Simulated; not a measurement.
Effect of x(Ca) = 0.75, 8 atoms, R3m on BeS

The reference is BeS in the zinc blende structure (space group F-43m, No. 216; a = 4.876 Å).

The other end (x = 1) is CaS in the zinc blende structure (space group F-43m, No. 216), a hypothetical form, since real CaS has the rock salt structure: 31.30 Å³/atom, gap 3.64 eV.

Modification: a fraction x = 0.75 of the Be sites is given to Ca, ordered in a cell of 8 atoms (starting symmetry R3m) and fully relaxed.

Calculations: plane-wave PAW DFT at the PBE level (unnamed code 420 eV), without spin-orbit coupling. Settings: 9×9×9 k-points, 0.05 eV Fermi–Dirac smearing, for the changed cell.

```tsv
quantity	base	changed	shift
volume per atom	14.49 Å³	26.84 Å³	+12.34 Å³
density	2.35 g/cm³	1.99 g/cm³	-0.36 g/cm³
shortest interatomic distance	2.111 Å	2.046 Å	-0.065 Å
band gap	3.15 eV	2.75 eV	-0.39 eV
gap character (in this cell's own zone, which can be folded)	–	indirect, (0, 1/3, −1/3) → Γ	–
electron mass (principal values)	0.29, 0.29, 0.84 mₑ	0.28, 0.28, 0.70 mₑ	–
mixing energy	–	+195 meV/atom	–
deviation of the volume from the linear (Vegard-type) interpolation	–	-1.0 %	–
bowing parameter b of this ordering, from Eg = (1−x)Eg(0) + x Eg(1) − b x(1−x)	–	4.1 eV	–
mean first-shell distances	–	Be–S 2.379 Å (end compound 2.111 Å), Ca–S 2.677 Å (end compound 2.729 Å)	–
```

These are small ordered cells, not random alloys; other orderings at the same x differ. Masses are band curvatures over ±0.01 Å⁻¹ around the edge. Each relaxation kept the symmetry of its starting cell; stability was not tested. Labels are those of the standard path for the cell's own space group.
